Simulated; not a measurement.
Start from BeS in the zinc blende structure (space group F-43m, No. 216; a = 4.876 Å). Axes: x, y, z lie along the cube axes.

Structures relaxed with the program, PBE, PAW, cutoff 420 eV, scalar-relativistic without spin-orbit coupling.

Base:

Simulated powder pattern, Mo Kα, λ = 0.71073 Å (kinematic, ideal powder, no thermal factors, no anomalous dispersion; the 14 strongest lines at most, above 2 %, up to 2θ = 40°):

```
2θ (°)  I/Imax (%)    hkl
------  ----------  -----
14.50          100  (111)
16.76           31  (200)
23.79           45  (220)
27.98           40  (311)
29.25          7.4  (222)
33.90          7.7  (400)
37.05           17  (331)
38.04          9.7  (420)
```

The change: the cell is stretched by 3.66 % along y with no lateral relaxation; the atoms relax in the strained cell.

After the change:

Simulated powder pattern, Mo Kα, λ = 0.71073 Å (kinematic, ideal powder, no thermal factors, no anomalous dispersion; the 14 strongest lines at most, above 2 %, up to 2θ = 40°):

```csv
2θ (°),I/Imax (%),hkl
14.33,100,(111)
16.17,11,(002)
16.76,20,(200)
23.37,31,(202)
23.79,15,(220)
27.15,14,(113)
27.89,26,(311)
28.90,7.4,(222)
33.90,4.9,(400)
36.41,11,(313)
36.93,3.4,(204)
36.98,5.5,(331)
37.77,3.2,(402)
38.04,3.1,(420)
```

The indices refer to the base's conventional cell; one index is shown for lines that coincide. The space group is now I-4m2 (No. 119).

No phonon test of stability was made.
